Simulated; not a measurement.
Take Na in the bcc (W type) structure (space group Im-3m, No. 229) as the base.

```
CELL_PARAMETERS angstrom
     -2.11099     2.11099     2.11099
      2.11099    -2.11099     2.11099
      2.11099     2.11099    -2.11099
ATOMIC_POSITIONS crystal
  Na 0.00000 0.00000 0.00000
```

The other end (x = 1) is K in the bcc (W type) structure (space group Im-3m, No. 229): 76.33 Å³/atom, gap zero.

Computed with plane-wave PAW DFT at the r2SCAN level (unnamed code 500 eV), without spin-orbit coupling.

One thing is altered: K replaces 75.0 % of the Na, ordered in a cell of 4 atoms (starting symmetry Fm-3m) and fully relaxed.

Tabulated Pauling electronegativity and covalent radius: Na 0.93, 1.66 Å; K 0.82, 2.03 Å.

Starting cell:

```yaml
crystal:
  lattice:
    - [-5.10835, -5.10835, 0.00000]
    - [-5.10835, 0.00000, -5.10835]
    - [0.00000, -5.10835, -5.10835]
  atoms:
    - { symbol: K, position: [0.00000, 0.00000, 0.00000] }
    - { symbol: K, position: [0.25000, 0.25000, 0.25000] }
    - { symbol: Na, position: [0.50000, 0.50000, 0.50000] }
    - { symbol: K, position: [0.75000, 0.75000, 0.75000] }
```

### Question
Estimate the effect on the mixing energy.

### Answer
The mixing energy comes out as +0.02 eV/atom (to 0.01 eV only: unlike meshes or grids).

### Question
What happens to the deviation of the volume from the linear?

### Answer
The deviation of the volume from the linear (Vegard-type) interpolation amounts to -2.7 %.

These are small ordered cells, not random alloys; other orderings at the same x differ. No phonon test of stability was made.
